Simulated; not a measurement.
Starting structure for Si on the 1x1 (110) surface of zinc-blende GaAs (cut with top plane As + Ga), one in a 2x1 cell, started at the site 'bridge As-Ga (span 5.0 Å)'.

Host crystal: zinc-blende GaAs, with a band gap (PBE, scalar-relativistic without spin-orbit coupling).

```xyz
21
Lattice="8.1256 0.0000 0.0000 0.0000 5.7457 0.0000 0.0000 0.0000 27.5000" Properties=species:S:1:pos:R:3 pbc="T T T"
As     0.0000     4.3789     9.4555
As     4.0628     4.3789     9.4555
Ga     2.0314     3.1768    10.1415
Ga     6.0942     3.1768    10.1415
As     2.0314     1.3033    11.7237
As     6.0942     1.3033    11.7237
Ga     0.0000    -0.1442    11.6457
Ga     4.0628    -0.1442    11.6457
As     0.0000     4.2233    13.7501
As     4.0628     4.2233    13.7501
Ga     2.0314     2.7660    13.7499
Ga     6.0942     2.7660    13.7499
As     2.0314     1.3034    15.7762
As     6.0942     1.3034    15.7762
Ga     0.0000    -0.1441    15.8545
Ga     4.0628    -0.1441    15.8545
As     0.0000     4.3788    18.0446
As     4.0628     4.3788    18.0446
Ga     2.0314     3.1768    17.3585
Ga     6.0942     3.1768    17.3585
Si     1.0157     0.9050    18.8246
```

Level of theory: PBE (plane waves to 420 eV, PAW).

Slab: 21 atoms, 8.6 Å thick at the start under the adsorbate (thin: gaps and levels are the slab's own); k 3x4x1, smearing 0.01 eV, dipole-corrected; 8 atoms held, the rest relaxed; no symmetry held; spin-polarised, no spin-orbit, no U, no dispersion correction. Held atoms (counted from 1): 1, 2, 3, 4, 5, 6, 7, 8.

Question: Which atoms move most when this structure relaxes, how far, and what energy is gained?

Answer: the energy falls by 1.11 eV. The run ends with a moment of 0.0 μB a cell. At the end it is bonded to As + 2 Ga. In PBE it is, or lies within 0.03 eV of, the lowest of the starts that converged. Moves over a fifth of the largest (Å, atoms counted from 1):

```tsv
atom	Δx	Δy	Δz
Si21	-1.30	0.33	-0.40
Ga19	-0.26	-0.39	0.43
Ga20	-0.12	-0.28	0.54
As18	-0.20	-0.21	0.19
As17	-0.16	0.18	-0.18
```

Path of the relaxation:

| step | E − E_final (eV) |
|---|---|
| 1 | 1.110 |
| 3 | 0.707 |
| 5 | 0.593 |
| 7 | 0.370 |
| 8 | 0.255 |
| 10 | 0.066 |
| 12 | 0.005 |
| 15 | 0.000 |
